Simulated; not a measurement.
Consider a periodic stack without vacuum, rock-salt TaN (1 1 1) on wurtzite ZnO (0 0 1) (film strained to the substrate, faces as cut): substrate slab Zn6O6, film N4Ta4, surface cells [[-1, -1], [0, -1]] and [[1, 0], [0, 1]], film strained by +5.0 and +5.0 %, faces O/Zn and N/Ta as cut (like faces can put a slab off its formula). Its start:

```
CELL_PARAMETERS angstrom
      3.27949     0.00000    -0.00739
      1.63974     2.84012    -0.02475
     -1.56379    -0.43621    26.16587
ATOMIC_POSITIONS crystal
  Zn 0.32209 0.30265 0.05867
  Zn 0.71476 0.66562 0.16059
  O  0.37034 0.32621 0.13396
  O  0.64303 0.63073 0.03153
  Zn 0.43371 0.35268 0.26290
  Zn 0.80450 0.70597 0.36413
  O  0.46143 0.36719 0.33880
  O  0.75631 0.68019 0.23625
  Zn 0.49430 0.39853 0.46498
  Zn 0.84255 0.76483 0.56701
  O  0.49898 0.42639 0.54180
  O  0.81872 0.72650 0.44077
  N  0.81581 0.81290 0.64453
  N  0.15563 0.17456 0.72874
  N  0.50898 0.54844 0.81765
  N  0.89190 0.91202 0.90872
  Ta 0.51888 0.48724 0.68153
  Ta 0.79692 0.86292 0.77321
  Ta 0.20821 0.23978 0.86480
  Ta 0.57270 0.58733 0.95061
```

The start was prepared with a machine-learned potential, and the result is one local minimum, with the in-plane cell held and forces under 0.04 eV/Å; the film can end far from its bulk form.

The numbers are results of PBE (plane waves to 420 eV, PAW), not measurements. Scalar-relativistic, without spin–orbit coupling; the runs are not spin-polarised; PBE gaps are too small against experiment. Its k-point mesh 11×11×1, Fermi–Dirac width 0.05 eV.

Task: Predict the relaxed interface.

Result: 
| Item | Result |
|---|---|
| interface area | 9.3 Å² |
| period | 26.23 Å |
| gaps between the outermost planes at the two interfaces | 2.03 and 2.08 Å |
| O–Ta contacts across the interfaces within 1.22 times the sum of covalent radii | 1, mean 2.08 Å |
| N–Zn contacts across the interfaces within 1.22 times the sum of covalent radii | 1, mean 2.03 Å |
